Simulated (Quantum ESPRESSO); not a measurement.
Quantum ESPRESSO run on NaYS2 (R-3m, 4 atoms in the cell): self-consistent single point

Method of the run: LDA (PZ), GBRV 1.5 ultrasoft (LDA) pseudopotentials (plane waves; Quantum ESPRESSO).

The input file:

```fortran
&CONTROL
   calculation = 'scf',
   prefix = 'pwscf',
   outdir = './work',
   pseudo_dir = './',
   verbosity = 'high',
   tprnfor = .true.,
   tstress = .true.,
/
&SYSTEM
   ibrav = 0,
   nat = 4,
   ntyp = 3,
   ecutwfc = 40,
   ecutrho = 320,
   occupations = 'fixed',
   nbnd = 22,
/
&ELECTRONS
   conv_thr = 1e-10,
/
ATOMIC_SPECIES
Na    22.9898  na_lda_v1.5.uspp.F.UPF
Y     88.9058  y_lda_v1.4.uspp.F.UPF
S     32.0600  s_lda_v1.4.uspp.F.UPF
ATOMIC_POSITIONS {crystal}
Na    0.0000000000    0.0000000000    0.0000000000
Y     0.5000000000    0.5000000000    0.5000000000
S     0.2429200000    0.2429200000    0.2429200000
S     0.7570800000    0.7570800000    0.7570800000
K_POINTS {automatic}
7 7 7  0 0 0
CELL_PARAMETERS {angstrom}
   1.9877601982     1.1476338855     6.6008600000
  -1.9877601982     1.1476338855     6.6008600000
   0.0000000000    -2.2952677711     6.6008600000
```

Output, abridged:

```
     Message from routine setup:
     using ibrav=0 with symmetry is DISCOURAGED, use correct ibrav instead
     G-vector sticks info
     --------------------
     sticks:   dense  smooth     PW     G-vecs:    dense   smooth      PW
     Sum        2429    1209    389                59027    20775    3785

     bravais-lattice index     =            0
     lattice parameter (alat)  =      13.2064  a.u.
     unit-cell volume          =     609.6993 (a.u.)^3
     number of atoms/cell      =            4
     number of atomic types    =            3
     number of electrons       =        32.00
     number of Kohn-Sham states=           22
     kinetic-energy cutoff     =      40.0000  Ry
     charge density cutoff     =     320.0000  Ry
     scf convergence threshold =      1.0E-10
     mixing beta               =       0.7000
     number of iterations used =            8  plain     mixing
     Exchange-correlation=  SLA  PZ   NOGX NOGC
                           (   1   1   0   0   0   0   0)

     crystal axes: (cart. coord. in units of alat)
               a(1) = (   0.284432   0.164217   0.944527 )
               a(2) = (  -0.284432   0.164217   0.944527 )
               a(3) = (   0.000000  -0.328433   0.944527 )

     reciprocal axes: (cart. coord. in units 2 pi/alat)
               b(1) = (  1.757892  1.014919  0.352910 )
               b(2) = ( -1.757892  1.014919  0.352910 )
               b(3) = (  0.000000 -2.029838  0.352910 )

     ./na_lda_v1.5.uspp.F.UPF
     Pseudo is Ultrasoft, Zval =  9.0
     Using radial grid of  819 points,  5 beta functions with:
     Q(r) pseudized with  8 coefficients,  rinner =    1.250   1.250   1.250
                                                       1.250   1.250

     ./y_lda_v1.4.uspp.F.UPF
     Pseudo is Ultrasoft + core correction, Zval = 11.0
     Using radial grid of  885 points,  6 beta functions with:
   [... lines left out ...]
         2        Y      tau(   2) = (   0.0000000  -0.0000000   1.4167907  )
         3        S      tau(   3) = (   0.0000000  -0.0000000   0.6883336  )
         4        S      tau(   4) = (   0.0000000  -0.0000000   2.1452478  )

   Crystallographic axes

     site n.     atom                  positions (cryst. coord.)
         1        Na     tau(   1) = (  0.0000000  0.0000000  0.0000000  )
         2        Y      tau(   2) = (  0.5000000  0.5000000  0.5000000  )
         3        S      tau(   3) = (  0.2429200  0.2429200  0.2429200  )
         4        S      tau(   4) = (  0.7570800  0.7570800  0.7570800  )

     number of k points=    44
                       cart. coord. in units 2pi/alat
        k(    1) = (   0.0000000   0.0000000   0.0000000), wk =   0.0058309
        k(    2) = (   0.0000000  -0.2899769   0.0504158), wk =   0.0349854
        k(    3) = (   0.0000000  -0.5799538   0.1008315), wk =   0.0349854
   [... 41 lines left out ...]

     Dense  grid:    59027 G-vectors     FFT dimensions: (  75,  75,  75)

     Smooth grid:    20775 G-vectors     FFT dimensions: (  54,  54,  54)

     Initial potential from superposition of free atoms

     starting charge      31.9906, renormalised to      32.0000
     Self-consistent Calculation

     iteration #  1     ecut=    40.00 Ry     beta= 0.70
     Davidson diagonalization with overlap

---- Real-time Memory Report at c_bands before calling an iterative solver
           249 MiB given to the printing process from OS
           101 MiB allocation reported by mallinfo(arena+hblkhd)
------------------
     ethr =  1.00E-02,  avg # of iterations =  3.7

     Threshold (ethr) on eigenvalues was too large:
     Diagonalizing with lowered threshold

     Davidson diagonalization with overlap

---- Real-time Memory Report at c_bands before calling an iterative solver
           296 MiB given to the printing process from OS
           110 MiB allocation reported by mallinfo(arena+hblkhd)
------------------
     ethr =  6.83E-04,  avg # of iterations =  1.9

     total energy              =    -236.60992236 Ry
     estimated scf accuracy    <       0.21187843 Ry

     iteration #  2     ecut=    40.00 Ry     beta= 0.70
     Davidson diagonalization with overlap

   [... lines left out ...]
------------------
     ethr =  3.82E-04,  avg # of iterations =  2.8

     total energy              =    -236.68664424 Ry
     estimated scf accuracy    <       0.01462127 Ry

   [... 7 blocks of this kind left out ...]

     iteration # 11     ecut=    40.00 Ry     beta= 0.70
     Davidson diagonalization with overlap

---- Real-time Memory Report at c_bands before calling an iterative solver
           311 MiB given to the printing process from OS
           130 MiB allocation reported by mallinfo(arena+hblkhd)
------------------
     ethr =  1.25E-12,  avg # of iterations =  2.1

     total energy              =    -236.69016068 Ry
     estimated scf accuracy    <          4.2E-10 Ry

     iteration # 12     ecut=    40.00 Ry     beta= 0.70
     Davidson diagonalization with overlap

---- Real-time Memory Report at c_bands before calling an iterative solver
           311 MiB given to the printing process from OS
           130 MiB allocation reported by mallinfo(arena+hblkhd)
------------------
     ethr =  1.25E-12,  avg # of iterations =  2.0
     End of self-consistent calculation

          k = 0.0000 0.0000 0.0000 (  2593 PWs)   bands (ev):

   -44.3617 -35.8749 -16.8766 -16.8634 -16.8634 -16.0007 -15.8422 -15.8422
    -6.0806  -5.1276   2.0623   3.7885   3.7885   5.2812   5.3983   5.3983
     8.7496   8.7496   9.2053   9.2584  10.6464  11.1176

     occupation numbers
     1.0000   1.0000   1.0000   1.0000   1.0000   1.0000   1.0000   1.0000
     1.0000   1.0000   1.0000   1.0000   1.0000   1.0000   1.0000   1.0000
     0.0000   0.0000   0.0000   0.0000   0.0000   0.0000

          k = 0.0000-0.2900 0.0504 (  2622 PWs)   bands (ev):

   -44.3616 -35.8723 -16.8754 -16.8669 -16.8642 -15.9900 -15.8883 -15.8515
    -5.9310  -5.1608   2.2963   3.5301   3.8433   4.5676   5.1635   5.3053
     8.6035   9.1500   9.3396   9.9927  10.5388  11.0887

     occupation numbers
     1.0000   1.0000   1.0000   1.0000   1.0000   1.0000   1.0000   1.0000
     1.0000   1.0000   1.0000   1.0000   1.0000   1.0000   1.0000   1.0000
     0.0000   0.0000   0.0000   0.0000   0.0000   0.0000

   [... 42 blocks of this kind left out ...]

     highest occupied, lowest unoccupied level (ev):     5.3983    7.5656

!    total energy              =    -236.69016068 Ry
     estimated scf accuracy    <          8.3E-12 Ry

     The total energy is the sum of the following terms:
     one-electron contribution =     -96.48711056 Ry
     hartree contribution      =      58.64420907 Ry
     xc contribution           =     -58.24242369 Ry
     ewald contribution        =    -140.60483549 Ry

     convergence has been achieved in  12 iterations

     Forces acting on atoms (cartesian axes, Ry/au):

     atom    1 type  1   force =     0.00000000    0.00000000    0.00000000
     atom    2 type  2   force =    -0.00000000   -0.00000000   -0.00000000
     atom    3 type  3   force =    -0.00000000   -0.00000000   -0.00963388
     atom    4 type  3   force =     0.00000000   -0.00000000    0.00963388

     Total force =     0.013624     Total SCF correction =     0.000007

          total   stress  (Ry/bohr**3)                   (kbar)     P=      -35.64
  -0.00025540  -0.00000000  -0.00000000          -37.57       -0.00       -0.00
   0.00000000  -0.00025540  -0.00000000            0.00      -37.57       -0.00
   0.00000000  -0.00000000  -0.00021598            0.00       -0.00      -31.77

   JOB DONE.
```

The run converged in 12 iterations.

The starting cell comes from a database of computed structures (which also holds hypothetical and non-ambient phases and stackings), without a prior relaxation at this level. With a pressure of about -4 GPa the cell is away from its equilibrium volume at this level.

Cost on one core of a shared machine: roughly 3 min.
